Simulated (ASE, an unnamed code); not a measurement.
One thermal frame of CoSi2 (fluorite type), cell Co32Si64, started from the crystal [in the CHGNet run: it stayed crystalline; mean temperature 821 K (target 800 K); density 4.80 g/cm³, volume +3 % from the start crystal's], 800 K, computed in the unnamed code (plane waves, PAW) at several levels on the same positions and k-sampling (one point, (1/4, 1/4, 1/4)); no spin polarisation or spin-orbit coupling.

The frame comes from MD with CHGNet (ASE). The base level is PBE (cutoff 420 eV), whose static pressure on this k-sampling is 0.8 GPa. On the run's last frame a denser k-mesh moved the forces by 0.047 eV/Å rms, the static pressure by 0.04 GPa and the free energy by 2 meV/atom, which is about how far such values are converged. CHGNet's forces on these frames are only 0.58 times the DFT ones, so the atoms are displaced more than DFT's own dynamics would at this temperature. That check is the base level's. Differences between levels on one k-sampling err less than the absolute values. Cutoffs of the other levels: 500 eV for r2SCAN, the files' default (420 eV for most) otherwise. Volume per atom 13.27 Å³.

| level | static pressure less the base's (GPa) | rms force change from the base (eV/Å) | cost |
|---|---|---|---|
| PBE | 0 | 0 | (base) |
| r2SCAN | [?] | [?] | roughly 3 core-minutes |

What belongs in the gaps?


- r2SCAN, static pressure less the base's (GPa): -4.4
- r2SCAN, rms force change from the base (eV/Å): 0.05

The unnamed code is an electronic-structure program.
